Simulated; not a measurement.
# rock-salt TaN (1 1 1) on 4H silicon carbide (0 0 1) (film strained to the substrate, faces as cut)

A periodic stack without vacuum, rock-salt TaN (1 1 1) on 4H silicon carbide (0 0 1) (film strained to the substrate, faces as cut): substrate slab Si8C8, film N4Ta4, surface cells [[0, 1], [-1, 0]] and [[1, 0], [0, 1]], film strained by -0.9 and -0.9 %, faces Si/C and N/Ta as cut (like faces can put a slab off its formula).

The start was prepared with a machine-learned potential, and the result is one local minimum, with the in-plane cell held and forces under 0.04 eV/Å; the film can end far from its bulk form. The cut runs through the Si–C double layers, so the outermost Si and C each keep only one bond into the SiC, where the usual faces keep three. At the C face this leaves an upright Si–C–N–Ta bridge with a short, cyanide-like C–N bond, which isn't typical of SiC/TaN contacts.

Level of theory: PBE (plane waves to 420 eV, PAW). Scalar-relativistic, without spin–orbit coupling; the runs are not spin-polarised; PBE gaps are too small against experiment. Its k-point mesh 12×12×1, Fermi–Dirac width 0.05 eV.

| Property | Value |
|---|---|
| interface area | 8.3 Å² |
| period | 32.35 Å |
| gaps between the outermost planes at the two interfaces | 1.19 and 1.89 Å |
| Si–Ta contacts across the interfaces within 1.22 times the sum of covalent radii | 3, mean 2.60 Å |
| C–N contacts across the interfaces within 1.22 times the sum of covalent radii | 1, mean 1.19 Å |
| estimate of the barrier | withheld, since the two interfaces are unlike |

```yaml
crystal:
  lattice:
    - [3.09308, 0.00069, -0.07891]
    - [1.54710, 2.67952, 0.00608]
    - [-0.67726, 0.31400, 32.39172]
  atoms:
    - { symbol: Si, position: [0.94397, 0.03689, 0.03325] }
    - { symbol: Si, position: [0.04743, 0.98521, 0.18927] }
    - { symbol: Si, position: [0.32884, 0.34448, 0.11096] }
    - { symbol: Si, position: [0.76594, 0.62599, 0.26752] }
    - { symbol: C, position: [0.98287, 0.01745, 0.09164] }
    - { symbol: C, position: [0.08641, 0.96574, 0.24789] }
    - { symbol: C, position: [0.36802, 0.32491, 0.16980] }
    - { symbol: C, position: [0.80505, 0.60644, 0.32634] }
    - { symbol: Si, position: [0.15109, 0.93344, 0.34575] }
    - { symbol: Si, position: [0.25458, 0.88176, 0.50226] }
    - { symbol: Si, position: [0.53622, 0.24091, 0.42402] }
    - { symbol: Si, position: [0.97260, 0.52278, 0.58036] }
    - { symbol: C, position: [0.19001, 0.91400, 0.40439] }
    - { symbol: C, position: [0.29340, 0.86237, 0.56116] }
    - { symbol: C, position: [0.57525, 0.22141, 0.48286] }
    - { symbol: C, position: [0.01099, 0.50356, 0.63706] }
    - { symbol: N, position: [0.03661, 0.49063, 0.67382] }
    - { symbol: N, position: [0.77541, 0.12104, 0.77687] }
    - { symbol: N, position: [0.16030, 0.42863, 0.85500] }
    - { symbol: N, position: [0.54547, 0.73611, 0.93472] }
    - { symbol: Ta, position: [0.08127, 0.46811, 0.73595] }
    - { symbol: Ta, position: [0.46917, 0.77418, 0.81740] }
    - { symbol: Ta, position: [0.85222, 0.08270, 0.89405] }
    - { symbol: Ta, position: [0.23886, 0.38944, 0.97481] }
```
